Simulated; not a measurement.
Starting structure for a constructed model of the (111) surface of fcc Ir, a layer of Cr in place of the third plane (bottom of the slab: a bare face, its two planes held).

```
CELL_PARAMETERS angstrom
      2.73720     0.00000     0.00000
     -1.36860     2.37048     0.00000
      0.00000     0.00000    27.50000
ATOMIC_POSITIONS crystal
  Ir 0.33333 0.66667 0.29726
  Ir 0.66667 0.33333 0.37853
  Ir 0.00000 0.00000 0.45980
  Cr 0.33333 0.66667 0.54063
  Ir 0.66667 0.33333 0.62147
  Ir 0.00000 0.00000 0.70274
```

Level of theory: PBE (plane waves to 420 eV, PAW).

Slab: 6 atoms, 11.2 Å thick at the start with caps and adatoms (thin: gaps and levels are the slab's own); k 16x16x1, smearing 0.1 eV, dipole-corrected; 2 atoms held, the rest relaxed; held to the start's symmetry, so lower structures may exist; spin-polarised, started with 3 μB on Cr but ended non-magnetic (the 1x1 cell allows no antiferromagnetic order within the Cr layer, so a lower magnetic state may exist), no spin-orbit, no U. Held atoms (counted from 1): 1, 2.

Q: Which atoms move most when this structure relaxes, how far, and what energy is gained?

A: the energy falls by 0.20 eV. In PBE it lies 0.46 eV a 1x1 cell over the lowest computed structure of the same composition (a layer of Cr in place of the second plane). Moves over a fifth of the largest (Å, atoms counted from 1):

| atom | Δx | Δy | Δz |
|---|---|---|---|
| Ir5 | 0.00 | 0.00 | -0.26 |
| Ir6 | 0.00 | 0.00 | -0.22 |
| Cr4 | 0.00 | 0.00 | -0.09 |
| Ir3 | 0.00 | 0.00 | 0.05 |

Path of the relaxation:

| step | E − E_final (eV) | largest force component (eV/Å) |
|---|---|---|
| 1 | 0.202 | 1.204 |
| 2 | 0.025 | 0.483 |
| 3 | 0.013 | 0.214 |
| 4 | 0.000 | 0.018 |
| 5 | 0.000 | 0.018 |
